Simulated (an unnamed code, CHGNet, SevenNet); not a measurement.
## Al4C3 (R-3m, No. 166): properties by level of theory

```
level (code)              lattice constant a (Å)  c axis length (Å)
------------------------  ----------------------  -----------------
CHGNet 0.3.0 (CHGNet)                      3.360             25.040
SevenNet-0 (SevenNet)                      3.351             25.213
SevenNet-l3i5 (SevenNet)                   3.353             25.143
r²SCAN-D4 (unnamed code)                         3.329             24.880
r²SCAN+rVV10 (unnamed code)                      3.334             24.924
HSE06 (unnamed code)                             3.332             24.933
```

The unnamed code's density-functional and Hartree–Fock values are scalar-relativistic unless marked +SOC, with PAW data made under PBE.

The unnamed code is a first-principles code.
